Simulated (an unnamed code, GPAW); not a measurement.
A GPAW input for a self-consistent single point of a sheet of MgI2 (3 atoms in the cell) (DFT PBE, plane waves, GPAW PAW datasets PBE (gpaw-data 1.0.1)):

```python
from ase import Atoms
from ase.units import GPa
from gpaw import GPAW, PW

atoms = Atoms(['Mg', 'I', 'I'],
              cell=[[4.200821, 0.000000, 0.000000],
                    [-2.100411, 3.638018, 0.000000],
                    [0.000000, 0.000000, 17.335116]],
              positions=[[-0.016190, 0.009677, 8.617408],
                         [0.021418, 2.460301, 10.343292],
                         [2.095176, 1.168044, 7.041992]],
              pbc=True)

calc = GPAW(mode=PW(850),
            xc='PBE',
            kpts=(9, 9, 1),
            occupations={'name': 'methfessel-paxton', 'width': 0.136, 'order': 0},
            nbands=-7,
            symmetry={'symmorphic': False, 'tolerance': 0.0005},
            maxiter=150,
            txt='-')

atoms.calc = calc

energy = atoms.get_potential_energy()
print('Energy (eV):', round(energy, 6))
forces = atoms.get_forces()
print('Forces (eV/Ang):')
print(forces.round(5))
stress = atoms.get_stress()
print('Stress (GPa, Voigt):', (stress / GPa).round(4))
```

Translate this input to the unnamed code.

This is the input that was run; spellings and numerical settings could be chosen otherwise.

Unnamed-code input:
```yaml
crystal:
  lattice:
    - [4.200821, 0.000000, 0.000000]
    - [-2.100411, 3.638018, 0.000000]
    - [0.000000, 0.000000, 17.335116]
  atoms:
    - { symbol: Mg, position: [-0.002524, 0.002660, 0.497107] }
    - { symbol: I, position: [0.343236, 0.676275, 0.596667] }
    - { symbol: I, position: [0.659287, 0.321066, 0.406227] }
kpoints:
  mp_grid:
    grid: [9, 9, 1]
hamiltonian:
  xc: pbe
  pseudopotentials:
    kind: paw
scf:
  occupations:
    method: gaussian
    width: 0.136
output:
  forces: true
  eigenvalues: true
  stress: true
```

Basis, cutoffs, solver keys and any potentials are the target program's own. This input uses DFT, PBE, plane waves, default PAW files.

The starting cell was generated: these elements placed on a structure prototype, without a prior relaxation; it need not be a known phase or ordering of this composition. Its lattice was rescaled in the plane by a random factor within 2.5 % of one. For this run, on top of that: atoms moved at random.
